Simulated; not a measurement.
**(Ga,Bi)2O3: BiGa7O12**

A 40-atom cell of (Ga,Bi)2O3 started in the beta-gallia structure, site fractions Ga 0.875, Bi 0.125, short-range order 0.00 among the nearest mixed sites of the first mixed sublattice (0 is random, a negative value favours unlike neighbours), space group P1 at the end.

Levels used, each named beside its values: PBE (plane waves to 420 eV, PAW); PBE with spin-orbit coupling (plane waves to 420 eV, PAW). Geometries and values that name no level are of the first. Values not marked SOC have no spin–orbit coupling. Its k-point mesh 3×3×3, Fermi–Dirac width 0.01 eV.

- volume per atom = 11.97 Å³
- Ga–O bonds (within 1.22 times the sum of covalent radii) = 1.949 Å on average, from 1.837 to 2.181 (65)
- Bi–O bonds (within 1.22 times the sum of covalent radii) = 2.337 Å on average, from 2.164 to 2.603 (11)
- check of the structure type = not passed: over a tenth of the atoms count other neighbours than the ideal type within 1.2 times their shortest bond (scaled by covalent radii), so no mixing enthalpy is given
- PBE gap on the k-point mesh = 1.90 eV
- PBE+SOC gap on the k-point mesh = 1.87 eV

```xyz
40
Lattice="4.8908 -1.4466 5.7547 6.3085 4.6858 0.0976 -1.6199 6.6393 6.1500" Properties=species:S:1:pos:R:3 pbc="T T T"
Ga     8.1507     8.4844    10.2264
Ga     3.2655     6.5067     4.1065
Ga     3.2254     0.3740     4.2359
Ga     3.2162     3.3728     4.1896
Ga     6.3545     3.2832     7.7853
Ga     1.4299     1.6902     1.9808
Ga     6.4534     6.2701     7.6559
Bi     6.2057     9.6987     7.9089
Ga     4.7041     4.7164     1.3566
Bi     2.9060     7.8017     7.2737
Ga     3.4417     1.6841     7.1726
Ga     3.4884     4.7789     7.2189
Ga     6.2689     1.7858     4.7230
Ga     4.8005     5.3845    10.5654
Ga     6.1735     4.9104     4.7243
Ga     6.1028     8.1449     4.8340
O      3.8602     3.7335    10.5104
O      5.2225     6.5043     4.4477
O      3.6487     6.9015    10.3548
O      5.2272     3.3317     4.4029
O      4.4107     3.2212     7.5654
O      5.8269     6.2177     1.6711
O      4.5413     6.2710     7.5952
O      5.5005     3.0616     1.4755
O      3.3707     4.8356     2.7086
O      3.2211     1.8195     2.8767
O      8.2616     6.3365     8.3465
O      2.1028     4.8749     8.5231
O      6.1504     8.3584     9.7301
O      6.2190     5.0508     9.3255
O      7.6340     4.9148     3.5123
O      1.2409     3.3965     3.5121
O      6.6202     7.8859     6.6167
O      6.6885     4.7462     6.5208
O      0.4826     7.1114     6.6202
O      6.6724     1.7839     6.5701
O      2.9976     4.9338     5.3991
O      2.9523     1.8347     5.4071
O      3.1806     8.1782     5.1589
O      9.3675     3.3798     5.2392
```
